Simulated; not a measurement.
BaFI (P4/nmm, No. 129), treated with PBE (plane waves, PAW).

Run with plane-wave cutoff 520 eV, 8×8×4 k mesh (along the axes of the cell as run), Fermi–Dirac smearing 0.01 eV, scalar-relativistic PAW data made under PBE.

Cell (measured lattice):

Space group P4/nmm, origin choice 1 (No. 129); a = 4.654 Å, b = 4.654 Å, c = 7.962 Å, α = 90.00°, β = 90.00°, γ = 90.00°

```tsv
atom	site	symmetry	x	y	z
Ba	2c	4mm	0.5000	0.0000	0.1704
I	2c	4mm	0.0000	0.5000	0.3478
F	2a	-4m2	0.0000	0.0000	0.0000
```

Problem. Predict the band gap.

Solution. 
band gap: 3.97 eV

Note: cell and atoms aren't relaxed at this level (largest force component 0.07 eV/Å, pressure 1.2 GPa).

Spin–orbit coupling is not included.

The computed numbers hold no vibrational or temperature effects.

The program is a quantum-chemistry and plane-wave code.
